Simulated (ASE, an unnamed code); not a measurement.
A thermal frame of Li3OCl (antiperovskite; a metastable compound), cell Li24Cl8O8, begun in the crystal structure [in the CHGNet run: it stayed crystalline; mean temperature 681 K (target 700 K); density 1.86 g/cm³, volume +8 % from the start crystal's], from MD with the machine-learned potential CHGNet 0.3.0 in ASE at 700 K. The numbers are results of PBE (plane waves, PAW; the unnamed code), not measurements.

| Property | Result |
|---|---|
| plane-wave cutoff | 420 eV |
| k-points | Γ only |
| Fermi-Dirac width | 0.060 eV |
| spin | not polarised; no spin-orbit coupling |

A check of the k-sampling: on the last frame of the same run a denser mesh moved the PBE forces by 0.027 eV/Å rms, the static pressure by -0.54 GPa and the free energy by -19 meV/atom.

```xyz
40
Lattice="8.0220 0.0000 0.0000 0.0000 8.0220 0.0000 0.0000 0.0000 8.0220" Properties=species:S:1:pos:R:3:forces:R:3 pbc="T T T"
O     1.2352    2.1024    2.2842  -0.664  -0.556   2.062
Cl   -0.7327   -0.1019    0.4837  -0.322   0.201  -0.200
Li    1.1741    1.7307    0.5721   0.103   0.254  -0.829
Li    0.8552   -0.1167    2.6226   0.101   0.225  -0.552
Li   -0.7924    2.2301    2.3916  -0.087  -0.231  -0.298
O     0.8787    1.7940    6.5172   1.012   0.431  -1.126
Cl   -1.2298   -0.2669    4.2372   1.005   0.117   0.469
Li    1.2396    1.7103    4.3376  -0.002   0.140  -0.014
Li    1.5589   -0.0353    6.4282  -0.248  -0.227  -0.295
Li   -0.9228    1.6650    6.7341   0.448   0.137   0.063
O     0.9033    6.0659    2.4137   1.516  -0.243  -0.226
Cl   -0.7511    4.2414    0.4836  -0.218  -0.530  -0.184
Li    1.0392    6.0351    0.0288  -0.350  -0.474   0.099
Li    0.9976    4.1239    2.3825   0.174  -0.499  -0.553
Li   -0.8877    5.8272    2.2893  -0.872   0.101  -0.098
O     1.0534    5.8115    6.0720   0.133   0.560   0.580
Cl   -1.0698    4.1855    4.0959   0.407  -0.678   0.485
Li    1.1333    5.9131    4.1796   0.146   0.244   0.838
Li    0.7064    3.9872    5.8157   0.338  -0.259   0.726
Li   -0.9027    5.8896    5.9098   0.287   0.501   0.209
O     5.2571    1.8467    2.4386   0.355   0.534  -0.280
Cl    3.3045   -0.1062    0.3071  -0.336  -0.089  -0.388
Li    5.1918    1.8385    0.2349  -0.509   0.133   0.760
Li    5.4532   -0.1664    2.3967  -0.684   0.102  -0.006
Li    3.3712    2.0486    2.6502  -0.288  -0.380  -0.274
O     5.2656    2.1044    6.4393   0.842  -1.070  -0.222
Cl    3.1810    0.0370    4.3915  -0.578   0.127   0.218
Li    5.7089    1.6119    4.5937  -1.048   0.769  -0.370
Li    5.3735   -0.2148    6.4291  -0.530   0.000  -0.144
Li    2.7357    2.3686    6.4360   0.511  -0.105   0.288
O     4.9931    5.9198    2.3409  -0.134  -0.134  -0.081
Cl    3.0166    3.8963    0.3609   0.063   0.271  -0.171
Li    5.0916    6.1544    0.3982   0.103  -0.612   0.143
Li    5.1934    3.7685    2.4142  -0.125   0.695  -0.234
Li    2.8700    5.9459    2.2102   0.772   0.223  -0.135
O     5.3254    5.9107    6.3727  -0.989  -0.346   0.099
Cl    3.1005    4.0147    4.4703  -0.356  -0.393  -0.072
Li    4.6655    5.7067    4.5804   0.841   0.622  -1.056
Li    5.6722    3.8736    6.3488  -0.463   0.384   0.343
Li    3.2965    5.5238    6.4112  -0.356   0.056   0.425
```

| Item | Result |
|---|---|
| free energy on this k-sampling (the code's own zero, not an all-electron total; only differences at equal settings have meaning) | -18135.4 eV |
| static pressure (no kinetic part) | -1.47 GPa |
| rms force component | 0.515 eV/Å |
| largest force | 2.24 eV/Å on atom 1 |
